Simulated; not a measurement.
Response to strain in TiSi2

Take TiSi₂ (space group Fddd, No. 70; a = 4.806 Å, b = 8.265 Å, c = 8.565 Å) as the base. Axes: x, y, z lie along a, b, c of the conventional cell.

Strains are applied to the cell and any free atomic positions relax; under biaxial strain the out-of-plane vector relaxes too.

All numbers come from PBE (plane waves to 420 eV, PAW, scalar-relativistic without spin-orbit coupling), earlier PAW set.

Notes on the quantities. pressure: mean of the normal stresses, compression positive.

```json
[
 {"change": "base", "shortest interatomic distance": "2.534 Å", "pressure": "0.0 GPa", "space group": "Fddd (No. 70)"},
 {"change": "biaxial strain +0.90 %, plane normal [001], relaxed out of plane", "shortest interatomic distance": "2.537 Å", "pressure": "-1.8 GPa", "space group": "Fddd (No. 70)"},
 {"change": "biaxial strain +3.24 %, plane normal [001], relaxed out of plane", "shortest interatomic distance": "___", "pressure": "___", "space group": "Fddd (No. 70)"},
 {"change": "tensor shear ε_xy = +0.78 %", "shortest interatomic distance": "2.531 Å", "pressure": "0.0 GPa", "space group": "C2/c (No. 15)"}
]
```

Task: Complete the table.

Result: 
- biaxial strain +3.24 %, plane normal [001], relaxed out of plane, shortest interatomic distance: 2.548 Å
- biaxial strain +3.24 %, plane normal [001], relaxed out of plane, pressure: -5.7 GPa

Without a gap, meshes like the base's 13×13×13 leave anisotropic stresses uncertain by several tenths of a GPa, and small strain energies with them. No phonon test of stability was made. The final runs are not spin-polarised.

The program is an electronic-structure code.
